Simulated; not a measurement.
**Zn(O,S): Zn4OS3**

A 64-atom cell of Zn(O,S) started in the wurtzite structure, site fractions O 0.250, S 0.750, short-range order 0.00 among the nearest mixed sites of the first mixed sublattice (0 is random, a negative value favours unlike neighbours), space group P1 at the end.

The mixing enthalpy is taken against the end members in the wurtzite type (which need not be the stable form of ZnS), relaxed in the same cell and mesh.

Method: PBE (plane waves to 420 eV, PAW). No spin–orbit coupling; PBE gaps are too small against experiment. Its k-point mesh 3×2×2, Fermi–Dirac width 0.01 eV.

* **volume per atom**: 17.95 Å³
* **S–Zn bonds (within 1.22 times the sum of covalent radii)**: 2.342 Å on average, from 2.282 to 2.442 (96)
* **O–Zn bonds (within 1.22 times the sum of covalent radii)**: 2.073 Å on average, from 2.014 to 2.228 (32)
* **mixing enthalpy per site of the mixed sublattice**: 122 meV
* **departure of the mean lattice parameter from Vegard's line**: under 0.15 %, inside the noise of the relaxations
* **PBE gap over the mesh and listed points off it**: 1.08 eV
* **gap bowing from this cell (PBE)**: 3.5 eV

```
CELL_PARAMETERS angstrom
      7.42366    -0.00518    -0.00058
     -0.00898    12.79435     0.01014
     -0.00095     0.00957    12.09200
ATOMIC_POSITIONS crystal
  Zn 0.00491 0.16848 0.03351
  Zn 0.02395 0.17676 0.48428
  Zn 0.49753 0.16848 0.02878
  Zn 0.47311 0.15572 0.51211
  Zn 0.25160 0.43068 0.01606
  Zn 0.22039 0.40733 0.49702
  Zn 0.02466 0.65692 0.99392
  Zn 0.00584 0.68929 0.49122
  Zn 0.74793 0.41443 0.00365
  Zn 0.77856 0.39932 0.48284
  Zn 0.47855 0.65584 0.98799
  Zn 0.49485 0.65970 0.49884
  Zn 0.25028 0.92013 0.00582
  Zn 0.22842 0.93365 0.47862
  Zn 0.75102 0.91557 0.99956
  Zn 0.77469 0.91360 0.48567
  Zn 0.25349 0.10377 0.26211
  Zn 0.27098 0.09450 0.75017
  Zn 0.74251 0.10766 0.24318
  Zn 0.72777 0.09643 0.74354
  Zn 0.47068 0.32439 0.24108
  Zn 0.49775 0.31293 0.74379
  Zn 0.24847 0.55684 0.24411
  Zn 0.24738 0.57771 0.77368
  Zn 0.02508 0.32566 0.25414
  Zn 0.00074 0.32951 0.75975
  Zn 0.74942 0.57938 0.24632
  Zn 0.75394 0.57689 0.74115
  Zn 0.49990 0.83151 0.24645
  Zn 0.49802 0.83573 0.74134
  Zn 0.00114 0.83485 0.26633
  Zn 0.00382 0.84117 0.74761
  O  0.01183 0.17378 0.20147
  S  0.00489 0.16693 0.67930
  O  0.49062 0.17159 0.19526
  O  0.49531 0.16372 0.68551
  O  0.24769 0.40712 0.18857
  S  0.25018 0.41249 0.69006
  S  0.00785 0.66409 0.18694
  S  0.00831 0.66906 0.68581
  S  0.75054 0.40322 0.19603
  S  0.75017 0.40442 0.67832
  S  0.49090 0.65854 0.18045
  S  0.49287 0.66209 0.69126
  S  0.24735 0.92968 0.19905
  S  0.25188 0.92748 0.67396
  S  0.75382 0.92673 0.19156
  S  0.75014 0.92397 0.68009
  O  0.24585 0.09116 0.43404
  S  0.25130 0.08991 0.94511
  S  0.75145 0.09125 0.43486
  S  0.74986 0.09126 0.94494
  S  0.48633 0.32486 0.43562
  S  0.49127 0.33333 0.94207
  S  0.23867 0.57839 0.43343
  O  0.24909 0.57816 0.94317
  O  0.01057 0.32792 0.42729
  S  0.00863 0.33438 0.95115
  S  0.75943 0.58184 0.43818
  S  0.75373 0.58104 0.93350
  S  0.49677 0.83453 0.43730
  S  0.49474 0.83099 0.93471
  O  0.00428 0.84080 0.43476
  S  0.00631 0.83048 0.93758
```
